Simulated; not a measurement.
A structure of ZrSe2 on GaN-ML (ZrSe2 octahedral (1T); GaN-ML a predicted or substrate-bound sheet, here free; layers strained to one cell) off equilibrium:

```yaml
crystal:
  lattice:
    - [6.41409, 0.00000, 0.00000]
    - [-3.20705, 5.55477, 0.00000]
    - [0.00000, 0.00000, 24.61000]
  atoms:
    - { symbol: Ga, position: [0.16667, 0.33333, 0.36570] }
    - { symbol: Ga, position: [0.16667, 0.83333, 0.36570] }
    - { symbol: Ga, position: [0.66667, 0.33333, 0.36570] }
    - { symbol: Ga, position: [0.66667, 0.83333, 0.36570] }
    - { symbol: N, position: [0.33333, 0.16667, 0.36570] }
    - { symbol: N, position: [0.33333, 0.66667, 0.36570] }
    - { symbol: N, position: [0.83333, 0.16667, 0.36570] }
    - { symbol: N, position: [0.83333, 0.66667, 0.36570] }
    - { symbol: Se, position: [0.66667, 0.33333, 0.50589] }
    - { symbol: Se, position: [0.00000, 0.00000, 0.50589] }
    - { symbol: Se, position: [0.33333, 0.66667, 0.50589] }
    - { symbol: Zr, position: [0.33333, 0.33333, 0.57009] }
    - { symbol: Zr, position: [0.66667, 0.00000, 0.57009] }
    - { symbol: Zr, position: [0.00000, 0.66667, 0.57009] }
    - { symbol: Se, position: [0.66667, 0.66667, 0.63430] }
    - { symbol: Se, position: [0.00000, 0.33333, 0.63430] }
    - { symbol: Se, position: [0.33333, 0.00000, 0.63430] }
```

Calculation: PBE+D3(BJ) (plane waves to 420 eV, PAW). Scalar-relativistic, without spin–orbit coupling. Its k-point mesh 6×6×1, Fermi–Dirac width 0.01 eV. A dipole correction is on.

Problem. What forces act on the atoms (eV/Å, in the order given)?

Solution. 
```tsv
atom	Fx	Fy	Fz
Ga1	0.002	-0.066	0.085
Ga2	-0.058	0.031	0.085
Ga3	0.000	0.000	0.186
Ga4	0.056	0.035	0.085
N5	-0.018	-0.012	-0.047
N6	0.000	0.000	-0.080
N7	0.019	-0.009	-0.047
N8	-0.001	0.021	-0.047
Se9	0.000	0.000	-0.476
Se10	0.000	0.000	-0.466
Se11	0.000	0.000	-0.389
Zr12	-0.023	0.015	-0.016
Zr13	-0.002	-0.028	-0.016
Zr14	0.025	0.013	-0.016
Se15	0.018	-0.002	0.388
Se16	-0.011	-0.015	0.388
Se17	-0.007	0.017	0.388
```
